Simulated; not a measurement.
**A computed series for ZnSiP2: point defects**

Base system: a 16-atom supercell of ZnSiP2 in the chalcopyrite structure (space group I-42d, No. 122; a = 5.419 Å, c = 10.539 Å) at its relaxed geometry.

One neutral defect a cell, atoms relaxed at fixed cell.

Calculations: unnamed code, PBE, PAW, cutoff 420 eV, no spin-orbit coupling.

```json
[
 {"variant": "perfect supercell", "largest displacement of a host atom from its site in the perfect cell": "–", "pressure": "0.0 GPa"},
 {"variant": "Al on a P site", "largest displacement of a host atom from its site in the perfect cell": "…", "pressure": "…"},
 {"variant": "P on a Zn site (antisite), symmetric start", "largest displacement of a host atom from its site in the perfect cell": "0.06 Å", "pressure": "0.5 GPa"},
 {"variant": "P vacancy, unshaken start", "largest displacement of a host atom from its site in the perfect cell": "0.37 Å", "pressure": "-0.8 GPa"},
 {"variant": "Sn on a Si site", "largest displacement of a host atom from its site in the perfect cell": "0.22 Å", "pressure": "4.1 GPa"}
]
```

**Question.** Complete the table.

**Answer.** 
- Al on a P site, largest displacement of a host atom from its site in the perfect cell: 0.26 Å
- Al on a P site, pressure: 2.7 GPa

The cell is small, so the values are those of an ordered compound at a high defect concentration; dilute-limit values will differ. The mesh was chosen for an insulator and is coarse for gapless cases such as the P vacancy, which has an odd number of electrons and no moment. The P antisite kept the twofold symmetry of its start and may sit on a saddle. The P vacancy started from the ideal host sites, but its supercell has no symmetry to keep. The two substitutions started slightly shaken. Starting moments died away, wholly or in part, for Al on a P site, P on a Zn site (antisite), P vacancy and Sn on a Si site; another magnetic solution may exist.
